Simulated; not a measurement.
## Input and output of a self-consistent single point for a (001) slab of CaB6 (cut from a parent of space group no. 221; 14 atoms in the cell) (unnamed code)

Level of theory: PBE, PAW files (plane waves; the unnamed code).

The input file:

Unnamed-code input:
```yaml
crystal:
  lattice:
    - [4.23527900, 0.00000000, 0.00000000]
    - [0.00000000, 4.23527900, 0.00000000]
    - [0.00000000, 0.00000000, 23.44220000]
  atoms:
    - { symbol: Ca, position: [0.00000000, 0.00000000, 0.48219900] }
    - { symbol: Ca, position: [0.00000000, 0.00000000, 0.65873500] }
    - { symbol: B, position: [0.20168000, 0.50000000, 0.39393100] }
    - { symbol: B, position: [0.79832000, 0.50000000, 0.39393100] }
    - { symbol: B, position: [0.50000000, 0.20168000, 0.39393100] }
    - { symbol: B, position: [0.50000000, 0.79832000, 0.39393100] }
    - { symbol: B, position: [0.50000000, 0.50000000, 0.34126500] }
    - { symbol: B, position: [0.50000000, 0.50000000, 0.44659200] }
    - { symbol: B, position: [0.20168000, 0.50000000, 0.57046700] }
    - { symbol: B, position: [0.79832000, 0.50000000, 0.57046700] }
    - { symbol: B, position: [0.50000000, 0.20168000, 0.57046700] }
    - { symbol: B, position: [0.50000000, 0.79832000, 0.57046700] }
    - { symbol: B, position: [0.50000000, 0.50000000, 0.51780100] }
    - { symbol: B, position: [0.50000000, 0.50000000, 0.62313300] }
basis:
  ecutwfc: 420.0 eV
kpoints:
  mp_grid:
    grid: [10, 10, 1]
hamiltonian:
  xc: pbe
  pseudopotentials:
    paw: { folder: ./paw }
    kind: paw
scf:
  occupations:
    method: methfessel_paxton
    width: 0.05 eV
output:
  forces: true
  eigenvalues: true
  stress: true
```

Output, abridged:

```
WARN dft: RAYON_NUM_THREADS=1 ignored (pool sized by the plan → 1); use --threads N
Pseudopotentials: kind: paw
Pseudopotential: Ca, paw, valence charge 10
Pseudopotential: B, paw, valence charge 3
Crystal: 14 atoms, lattice volume = 420.497 Å³
Basis set: ecut = 420 eV, 8143 PW (Γ), exchange–correlation on 60×60×320 points (8 copies of the dense FFT grid, shifted against one another)
Bands: 42, of which v1, the nominal top of the filled ones, is band 28 counted from 1 (27 counted from 0)
Symmetry: 8 space group operations
Space group: P4mm (ITA 99), of the structure as read, at distance tolerance 7.5e-5 Å
k-points: 21 of 100
Initial density: superposition of atomic densities (neutral atoms: chi_scale 0, normalization atom)
Initial wavefunctions: pseudopotential atomic-orbital guess
Eigensolver: davidson
Functional: x = pbe(κ = 0.804, μ = 0.2195149727645171), c = pbe(β = 0.06672455060314922)
SCF iter   1: F=—  HF=-5517.227702 eV  |F-HF|=—  |Δ(HF+E_count)|=         —  Δρ=5.47e-2  dr2=3.99e1  ethr=3.10e-3  ⟨swp⟩=11.3  Hψ=6059  notcnv=0  defer=53
all-band conjugate gradients solve this SCF's bands
preconditioner: auto → Resta (q_TF=auto, 1.950 Å⁻¹)
SCF iter   2: F=—  HF=-5506.831376 eV  |F-HF|=—  |Δ(HF+E_count)|=    1.04e1  S|Δr|=    0.00e0  Δρ=3.74e-2  dr2=5.29e1  ethr=3.10e-3  ⟨swp⟩=6.1  Hψ=2425  notcnv=0  defer=181
preconditioner: auto → LDOS
SCF iter   3: F=—  HF=-5505.339745 eV  |F-HF|=—  |Δ(HF+E_count)|=    1.49e0  S|Δr|=    0.00e0  Δρ=1.27e-2  dr2=6.15e0  ethr=3.10e-3  ⟨swp⟩=5.0  Hψ=1822  notcnv=0  defer=186
SCF iter   4: F=—  HF=-5504.758939 eV  |F-HF|=—  |Δ(HF+E_count)|=   5.81e-1  S|Δr|=    0.00e0  Δρ=7.90e-3  dr2=1.86e0  ethr=3.10e-3  ⟨swp⟩=5.6  Hψ=1808  notcnv=0  defer=184
SCF iter   5: F=—  HF=-5504.585978 eV  |F-HF|=—  |Δ(HF+E_count)|=   1.73e-1  S|Δr|=    0.00e0  Δρ=3.36e-3  dr2=3.63e-1  ethr=3.10e-3  ⟨swp⟩=3.5  Hψ=1121  notcnv=0  defer=180
SCF iter   6: F=—  HF=-5504.560842 eV  |F-HF|=—  |Δ(HF+E_count)|=   2.51e-2  S|Δr|=    0.00e0  Δρ=1.62e-3  dr2=3.75e-2  ethr=6.48e-4  ⟨swp⟩=3.3  Hψ=1083  notcnv=0  defer=179
SCF iter   7: F=—  HF=-5504.556560 eV  |F-HF|=—  |Δ(HF+E_count)|=   4.28e-3  S|Δr|=    0.00e0  Δρ=8.31e-4  dr2=1.08e-2  ethr=6.70e-5  ⟨swp⟩=4.1  Hψ=1549  notcnv=0  defer=171
SCF iter   8: F=—  HF=-5504.555200 eV  |F-HF|=—  |Δ(HF+E_count)|=   1.36e-3  S|Δr|=    0.00e0  Δρ=2.68e-4  dr2=1.81e-3  ethr=1.93e-5  ⟨swp⟩=2.4  Hψ=1062  notcnv=0  defer=168
SCF iter   9: F=—  HF=-5504.555112 eV  |F-HF|=—  |Δ(HF+E_count)|=   8.75e-5  S|Δr|=    0.00e0  Δρ=1.23e-4  dr2=3.15e-4  ethr=3.23e-6  ⟨swp⟩=2.0  Hψ=970  notcnv=0  defer=167
SCF iter  10: F=—  HF=-5504.555098 eV  |F-HF|=—  |Δ(HF+E_count)|=   1.44e-5  S|Δr|=    0.00e0  Δρ=4.21e-5  dr2=1.89e-5  ethr=5.63e-7  ⟨swp⟩=2.0  Hψ=899  notcnv=0  defer=167
SCF iter  11: F=—  HF=-5504.554994 eV  |F-HF|=—  |Δ(HF+E_count)|=   1.04e-4  S|Δr|=    0.00e0  Δρ=2.04e-5  dr2=2.82e-6  ethr=3.38e-8  ⟨swp⟩=2.3  Hψ=1096  notcnv=0  defer=167
SCF iter  12: F=—  HF=-5504.554995 eV  |F-HF|=—  |Δ(HF+E_count)|=   6.16e-7  S|Δr|=    0.00e0  Δρ=1.08e-5  dr2=1.82e-6  ethr=5.04e-9  ⟨swp⟩=2.0  Hψ=971  notcnv=0  defer=167
SCF iter  13: F=-5504.554995 eV  HF=-5504.554995 eV  |F-HF|=4.61e-8  |Δ(HF+E_count)|=   4.00e-9  S|Δr|=    0.00e0  Δρ=2.27e-6  dr2=4.95e-8  ethr=1.79e-10  ⟨swp⟩=26.0  Hψ=8366  notcnv=0
SCF 1 converged in 13 iterations: F = -5504.554995 eV  dr2 = 4.95e-8
SCF converged after 13 iterations
Stability not checked (fill_not_monotonic)
Free energy (F): -5504.554995 eV
Harris-Foulkes:  -5504.554995 eV  (|F-HF|=4.61e-8)
Internal energy: -5504.554827 eV  (E = F + TS)
E sigma→0 (E₀):  -5504.554953 eV
Entropy (-TS):   -0.000168 eV (-0.012 meV/atom)
Fermi energy:    0.666084 eV
Step filling:    the computed levels leave a gap of 0.0337 eV = 0.7 smearing widths
--- Per-component energies (eV) ---
  E_band       = -619.044733
  E_kinetic    = 1083.591642
  E_local      = -27613.067330  (includes V_loc(G=0)·N_el)
  E_nonlocal   = 276.690582
  E_hartree    = 13289.730199
  E_xc         = -642.530783
  E_vxc        = -771.051000  (∫ρ·V_xc dr)
  E_paw        = -2667.775783  (= ΣΔE_a)
  E_vpaw       = -174.642296  (= ΣTr[D̂ρ^β])
  E_aug_tail   = 0.000061  (compensation charges beyond the density's cutoff)
  E_ewald      = 10768.806586
  E_smearing   = -0.000168  (= −TS)
  E_closure    = 0.000000  (closes the sum)
  Σ components = -5504.554995   (vs F -5504.554995, Δ=0.00e0)
--- Forces (eV/Å), atoms counted from 1 ---
  atom   1  Ca    -0.00000000     0.00000000    -0.72515455
  atom   2  Ca    -0.00000000     0.00000000    -1.34090222
  atom   3  B     -0.95759225     0.00000000    -0.48738123
  atom   4  B      0.95759225     0.00000000    -0.48738123
  atom   5  B      0.00000000    -0.95759225    -0.48738123
  atom   6  B      0.00000000     0.95759225    -0.48738123
  atom   7  B      0.00000000     0.00000000     4.53504921
  atom   8  B      0.00000000     0.00000000    -2.26454777
  atom   9  B      0.16922554     0.00000000     0.07362388
  atom  10  B     -0.16922554     0.00000000     0.07362388
  atom  11  B      0.00000000     0.16922554     0.07362388
  atom  12  B      0.00000000    -0.16922554     0.07362388
  atom  13  B      0.00000000     0.00000000     0.58807667
  atom  14  B     -0.00000000     0.00000000     0.86237146
  max |Σ_I F_I| component: 1.37e-4 eV/Å
--- Stress (GPa, compression-positive) ---
       -2.505336       0.000000      -0.000000
        0.000000      -2.505336       0.000000
        0.000000       0.000000      -4.071336
  P = ⅓ Tr σ = -3.0273 GPa (-30.273 kbar)
  The stress holds the Pulay correction. Without it, at fixed plane waves, as pw.x and ABINIT print it: P = -3.0762 GPa
--- Band table (eV; the first three rows and the last of 21) ---
  k-point 0: bands = ["-41.7538", "-40.7481", "-22.8208", "-22.6562", "-22.6562", "-21.7324", "-21.7231", "-21.7231", "-13.8297", "-13.1289", "-8.2220", "-6.4886", "-6.1976", "-6.1976", "-5.9613", "-5.3127", "-5.3127", "-4.9650", "-4.8592", [...]
  k-point 1: bands = ["-41.7537", "-40.7479", "-22.8204", "-22.6594", "-22.6559", "-21.7317", "-21.7272", "-21.7226", "-13.8039", "-13.1084", "-8.1808", "-6.9391", "-6.3561", "-6.1589", "-5.8831", "-5.6444", "-5.2749", "-4.5569", "-4.5245", [...]
  k-point 2: bands = ["-41.7533", "-40.7475", "-22.8193", "-22.6677", "-22.6551", "-21.7380", "-21.7299", "-21.7214", "-13.7339", "-13.0528", "-8.0728", "-7.6669", "-6.5876", "-6.2627", "-6.0511", "-5.5272", "-5.1690", "-4.3928", "-3.7029", [...]
  k-point 20: bands = ["-41.7509", "-40.7448", "-22.8126", "-22.6847", "-22.6847", "-21.7576", "-21.7576", "-21.7193", "-13.2912", "-12.6832", "-8.3462", "-8.3462", "-7.3697", "-7.2890", "-7.2890", "-5.3674", "-4.3586", "-3.3707", "-3.3707", [...]
```

The run converged in 13 iterations.

The starting cell comes from a database of computed structures (which also holds hypothetical and non-ambient phases and stackings), without a prior relaxation at this level. The slab is cut from that crystal, and its faces are unrelaxed. Its lattice was rescaled in the plane by a random factor within 2.5 % of one. Spin polarisation is off, though cut faces can carry moments; the levels on this k-mesh leave a gap of only 0.034 eV, less than the smearing width, so the run doesn't settle whether the slab is a metal. The two faces of this cut differ, and no dipole correction was used. Forces in this geometry exceed 1 eV/Å.
